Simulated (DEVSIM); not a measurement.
Structure: TiN/Al2O3/SiO2/n-Si capacitor, at 300 K.

```
layer (left to right)  material  thickness (nm)  Nd (cm⁻³)
---------------------  --------  --------------  ---------
1                         Al2O3            3.30          -
2                          SiO2           0.640          -
3                            Si           13000       2e15
```

Metal gate on the left, work function 4.7 eV. Fixed charge at the semiconductor interface -1.3e10 cm⁻² (in units of +e); no interface traps.

The device is made up for the run: typed textbook-type constants, with dimensions and the other settings drawn at random. Values at 300 K.

```
parameter      Al2O3  SiO2       Si
-------------  -----  ----  -------
gap (eV)         6.8     9    1.124
affinity (eV)   1.35   0.9     4.05
permittivity       9   3.9     11.7
Nc (cm⁻³)          -     -  2.86e19
Nv (cm⁻³)          -     -   3.1e19
```

DEVSIM, 1D Poisson equation in equilibrium, Boltzmann statistics, complete ionisation; no quantum confinement or tunnelling. Metal contacts follow the ideal Schottky-Mott rule: no Fermi-level pinning, no interface dipoles.

The interface trap density was swept, all else fixed.

| interface trap density (cm^-2 eV^-1) | minimum of the low-frequency capacitance (μF/cm²) | flat-band voltage (V) | threshold voltage (band bending 2φF) (V) |
|---|---|---|---|
| 0 | … | 0.40 | -0.24 |
| 1e10 | 0.0203 | 0.40 | -0.24 |
| 1e11 | 0.0343 | 0.41 | -0.24 |
| 3e11 | 0.0645 | 0.41 | -0.24 |
| 1e12 | 0.162 | 0.43 | -0.27 |
| 2e12 | 0.282 | 0.46 | -0.30 |

Task: Complete the blanks.

Result: 
- 0, minimum of the low-frequency capacitance (μF/cm²): 0.0187
